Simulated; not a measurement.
Strongest site found for several adsorbates on germanium (100) (p(2x2) alternately buckled dimers).

Calculation: PBE (plane waves to 420 eV, PAW).

Counted are starts at which the adsorbate stayed whole and on top. Thin slabs; no dispersion, zero-point or thermal terms; negative values mean that the adsorbed state lies below the reference named, and a positive value doesn't mean that the adsorbate is unbound.

| adsorbate, area an adsorbate | reference | bonded to | E_ads (eV) | shortest bond to the host (Å) |
|---|---|---|---|---|
| Si, 66 Å² | bulk silicon, per atom | 3 Ge | 0.96 | (withheld) |
| Ge, 66 Å² | bulk germanium, per atom | 3 Ge | 0.44 | (withheld) |
| SiH2, 66 Å² | SiH4(g) − H2(g) | 2 Ge | (withheld) | 2.48 |
| B, 66 Å² | bulk alpha boron, per atom | 3 Ge | 2.37 | 1.99 |
| SiCl2, 66 Å² | SiCl4(g) − Cl2(g) | 2 Ge | 2.98 | 2.50 |
| Br, 66 Å² | ½ Br2(g) | Ge | -1.53 | 2.39 |
| CH3, 66 Å² | CH4(g) − ½ H2(g) | Ge | 0.27 | (withheld) |
| NH2, 66 Å² | NH3(g) − ½ H2(g) | Ge | 0.02 | 1.87 |

Task: Fill in the missing entries.

Result: 
- Si, 66 Å², shortest bond to the host (Å): 2.45
- Ge, 66 Å², shortest bond to the host (Å): 2.53
- SiH2, 66 Å², E_ads (eV): -0.09
- CH3, 66 Å², shortest bond to the host (Å): 2.00
